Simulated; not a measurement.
A periodic model of liquid or glassy (it is in mid-quench) Hf18O36C: The frame is taken from the quench, at a set temperature of 2392 K (mean kinetic temperature of the ramp that ends there 2568 K), run with the CHGNet potential and a short-range wall. O atoms were pushed apart under 1.9 Å during the dynamics, to hinder bonds among them. The volume is set by the preparation, not predicted. It is a model cell: composition and starting density were chosen by hand, and all elements were melted together. Levels lie close to the Fermi energy in this frame, and no moments were tried. The stretch lasted under a few ps.

```xyz
55
Lattice="8.9129 0.0000 0.0000 0.0000 8.9129 0.0000 0.0000 0.0000 8.9129" Properties=species:S:1:pos:R:3 pbc="T T T"
Hf     4.3474     6.2514     3.5140
Hf     1.6040     3.2218     4.3914
Hf     0.3416     4.1285     7.6131
Hf     0.7702     2.2474     1.5395
Hf     2.8680     6.8608     6.5270
Hf     4.4288     3.6693     5.7090
Hf     1.6512     8.5278     3.1475
Hf     6.6755     1.8494     8.9117
Hf     6.5324     4.4265     2.4573
Hf     7.5754     8.3554     2.7560
Hf     5.0825     7.9815     0.5109
Hf     3.6874     4.3359     0.1075
Hf     3.8001     1.4835     7.2511
Hf     7.2708     1.9924     5.3070
Hf     7.9117     6.0009     5.0953
Hf     1.2722     5.5056     2.3104
Hf     8.0559     7.0118     7.9530
Hf     4.2842     1.5381     2.6589
O      8.5239     4.1232     1.8900
O      5.0059     3.1624     7.6812
O      2.8835     6.5745     1.8216
O      7.5453     4.7994     8.2305
O      7.3534     4.1957     4.6735
O      0.0653     8.4964     8.2786
O      2.5202     1.0720     1.9652
O      5.1191     1.5038     5.7506
O      6.5926     6.2932     3.6349
O      6.8573     7.5404     6.4234
O      2.7436     2.4722     8.8658
O      1.2883     5.2835     4.3837
O      1.9329     8.8963     7.2514
O      4.6174     4.3516     3.6742
O      5.3897     5.4547     1.2232
O      0.8599     6.0508     6.8916
O      7.4560     1.5156     7.1923
O      0.0603     6.9384     1.7681
O      0.0398     3.2340     5.7214
O      1.6130     4.9272     0.1396
O      0.6908     1.4973     3.5531
O      4.6154     8.5733     2.5622
O      0.1246     7.3281     4.1305
O      4.9403     0.9314     0.1694
O      4.6749     5.8421     5.4146
O      5.1968     2.9999     1.2902
O      0.2420     2.4191     8.7298
O      4.2997     8.3754     7.2006
O      3.7767     6.2801     8.1670
O      3.0312     8.1118     4.3911
O      2.0560     3.6657     2.3631
O      6.9224     0.5476     4.2789
O      2.5957     3.8757     6.4162
O      3.0714     2.1443     4.7422
O      7.7141     1.0624     1.5814
O      6.9945     8.0900     0.6451
C      1.2159     8.7678     8.4034
```

Computed with PBE, scalar-relativistic without spin-orbit coupling (plane waves to 420 eV, PAW). Sampling: the zone centre alone; Fermi-Dirac width 0.1 eV; no spin polarisation. One k-point is coarse where levels lie close to the Fermi energy, as here: forces can move by some tenths of an eV/Å on a denser mesh.

Q: What static pressure (without the ions' kinetic part) does the frame have on this sampling and cutoff?

A: 3.74 GPa

Q: What forces act on the atoms?

A: 
```json
[
 {"atom": "Hf1", "Fx": "0.39", "Fy": "3.23", "Fz": "-0.68"},
 {"atom": "Hf2", "Fx": "-3.36", "Fy": "1.30", "Fz": "1.31"},
 {"atom": "Hf3", "Fx": "1.99", "Fy": "-1.84", "Fz": "0.90"},
 {"atom": "Hf4", "Fx": "1.65", "Fy": "0.33", "Fz": "1.07"},
 {"atom": "Hf5", "Fx": "2.14", "Fy": "1.65", "Fz": "0.56"},
 {"atom": "Hf6", "Fx": "1.01", "Fy": "1.72", "Fz": "-2.21"},
 {"atom": "Hf7", "Fx": "-0.52", "Fy": "-0.75", "Fz": "-0.49"},
 {"atom": "Hf8", "Fx": "1.82", "Fy": "2.11", "Fz": "0.03"},
 {"atom": "Hf9", "Fx": "0.70", "Fy": "-1.23", "Fz": "0.31"},
 {"atom": "Hf10", "Fx": "0.40", "Fy": "-1.94", "Fz": "-0.29"},
 {"atom": "Hf11", "Fx": "-3.60", "Fy": "-4.34", "Fz": "-1.77"},
 {"atom": "Hf12", "Fx": "-0.80", "Fy": "-0.48", "Fz": "0.54"},
 {"atom": "Hf13", "Fx": "-2.31", "Fy": "-4.34", "Fz": "1.95"},
 {"atom": "Hf14", "Fx": "-0.48", "Fy": "3.12", "Fz": "2.23"},
 {"atom": "Hf15", "Fx": "0.97", "Fy": "1.95", "Fz": "0.91"},
 {"atom": "Hf16", "Fx": "-1.56", "Fy": "0.41", "Fz": "-2.07"},
 {"atom": "Hf17", "Fx": "-5.15", "Fy": "-5.65", "Fz": "-0.41"},
 {"atom": "Hf18", "Fx": "-0.45", "Fy": "2.16", "Fz": "0.12"},
 {"atom": "O19", "Fx": "-1.65", "Fy": "-0.72", "Fz": "1.22"},
 {"atom": "O20", "Fx": "0.10", "Fy": "1.76", "Fz": "-0.46"},
 {"atom": "O21", "Fx": "1.14", "Fy": "0.53", "Fz": "2.62"},
 {"atom": "O22", "Fx": "0.43", "Fy": "1.52", "Fz": "-1.07"},
 {"atom": "O23", "Fx": "-3.22", "Fy": "-1.59", "Fz": "-1.89"},
 {"atom": "O24", "Fx": "-1.05", "Fy": "3.49", "Fz": "-0.99"},
 {"atom": "O25", "Fx": "0.35", "Fy": "-0.78", "Fz": "0.80"},
 {"atom": "O26", "Fx": "1.52", "Fy": "2.65", "Fz": "-0.13"},
 {"atom": "O27", "Fx": "-1.35", "Fy": "1.54", "Fz": "-2.48"},
 {"atom": "O28", "Fx": "3.22", "Fy": "-3.06", "Fz": "1.11"},
 {"atom": "O29", "Fx": "1.27", "Fy": "0.94", "Fz": "-1.06"},
 {"atom": "O30", "Fx": "0.72", "Fy": "-0.62", "Fz": "-0.90"},
 {"atom": "O31", "Fx": "-1.08", "Fy": "-0.28", "Fz": "0.28"},
 {"atom": "O32", "Fx": "0.12", "Fy": "-2.42", "Fz": "-1.45"},
 {"atom": "O33", "Fx": "-0.77", "Fy": "2.04", "Fz": "0.78"},
 {"atom": "O34", "Fx": "-1.66", "Fy": "1.85", "Fz": "-0.37"},
 {"atom": "O35", "Fx": "-1.01", "Fy": "-0.48", "Fz": "-0.10"},
 {"atom": "O36", "Fx": "-0.85", "Fy": "1.95", "Fz": "-0.64"},
 {"atom": "O37", "Fx": "2.33", "Fy": "-1.30", "Fz": "1.74"},
 {"atom": "O38", "Fx": "0.72", "Fy": "-0.62", "Fz": "0.33"},
 {"atom": "O39", "Fx": "-0.77", "Fy": "-0.44", "Fz": "0.97"},
 {"atom": "O40", "Fx": "2.38", "Fy": "-1.71", "Fz": "-1.53"},
 {"atom": "O41", "Fx": "-0.36", "Fy": "2.50", "Fz": "-0.10"},
 {"atom": "O42", "Fx": "-0.54", "Fy": "0.38", "Fz": "-0.24"},
 {"atom": "O43", "Fx": "-2.73", "Fy": "0.87", "Fz": "2.49"},
 {"atom": "O44", "Fx": "1.18", "Fy": "-0.25", "Fz": "2.48"},
 {"atom": "O45", "Fx": "-2.55", "Fy": "0.76", "Fz": "-3.57"},
 {"atom": "O46", "Fx": "-0.28", "Fy": "0.06", "Fz": "0.73"},
 {"atom": "O47", "Fx": "0.02", "Fy": "-1.35", "Fz": "0.00"},
 {"atom": "O48", "Fx": "-0.01", "Fy": "-2.25", "Fz": "1.78"},
 {"atom": "O49", "Fx": "1.45", "Fy": "-1.82", "Fz": "1.12"},
 {"atom": "O50", "Fx": "0.17", "Fy": "-3.17", "Fz": "-3.04"},
 {"atom": "O51", "Fx": "0.83", "Fy": "0.42", "Fz": "0.15"},
 {"atom": "O52", "Fx": "3.41", "Fy": "-1.19", "Fz": "-0.73"},
 {"atom": "O53", "Fx": "0.70", "Fy": "2.52", "Fz": "0.45"},
 {"atom": "O54", "Fx": "-1.91", "Fy": "-2.12", "Fz": "-1.27"},
 {"atom": "C55", "Fx": "6.93", "Fy": "2.94", "Fz": "0.94"}
]
```
(forces in eV/Å)
